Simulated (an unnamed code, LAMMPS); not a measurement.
Random Si-Ge alloy, 4x4x4 cubic cells, lattice parameter by Vegard's rule

Cell 22.05 × 22.05 × 22.05 Å, Si436Ge76, 512 atoms. Prepared with Tersoff's 1989 multicomponent potential (SiCGe.tersoff) run with LAMMPS: minimisation of the positions in this fixed cell, which is stretched for that potential (pressure -2.4 GPa). 

That structure was relaxed on in the same cell for 2 steps only, which leaves forces above 0.02 eV/Å on some atoms, with PBE, support functions at accuracy medium on the grid of 370 eV in the unnamed code. Basis: localised support functions (accuracy medium) on a full density matrix. k-points: zone centre alone; occupations: Fermi-Dirac, 0.020 eV; spin polarisation not allowed. No spin-orbit coupling.

**Question.** What does DFT change in the classical structure?

**Answer.** The energy falls by 0.2 meV an atom over 2 steps; atoms move by 0.009 Å root mean square, 0.02 Å at most.
```csv
quantity,classical minimum,after DFT steps
4-fold atoms (%),100.0,100.0
spread of bond angles (°),0.7,0.9
```
